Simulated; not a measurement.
Start from WS$_{2}$ (space group P6_3/mmc, No. 194; a = 3.1147 Å, c = 11.7724 Å; layered, stacked along the Cartesian z axis). Axes: x lies along a and z along c of the hexagonal cell.

Level of theory: PBEsol-D3(BJ), PAW, cutoff 420 eV, scalar-relativistic without spin-orbit coupling.

Base values:

| Item | Result |
|---|---|
| Hole mass | 0.96 mₑ along c, 0.46 mₑ across (at Γ) |
| Valence-band top at Γ | 0.00, -1.26, -1.60 eV |
| Band gap | 0.65 eV |
| Shortest interatomic distance | 4.514 bohr |

Now apply this change: a pure shear with ε_xz = ε_zx = 0.0133, atoms relaxed at fixed cell.

**Question.** Predict the new hole mass, valence-band top at Γ, energy relative to the base, band gap and shortest interatomic distance.

**Answer.** The hole mass goes from 0.96 mₑ along c, 0.46 mₑ across (at Γ) to 0.95 mₑ along z, 0.46 mₑ across (at Γ); the valence-band top at Γ (three highest levels, from the VBM) changes from 0.00, -1.26, -1.60 eV to 0.00, -1.26, -1.61 eV; the energy grows by 1.2 meV/atom; the band gap remains 0.65 eV; the shortest interatomic distance shrinks by 0.005 bohr, from 4.514 bohr to 4.509 bohr.

With W present, leaving out spin-orbit coupling can change the band edges. The base cell is fully relaxed; only the changed cell carries an imposed strain. Effective masses come from finite differences of ±0.01 Å⁻¹. No phonon test of stability was made.
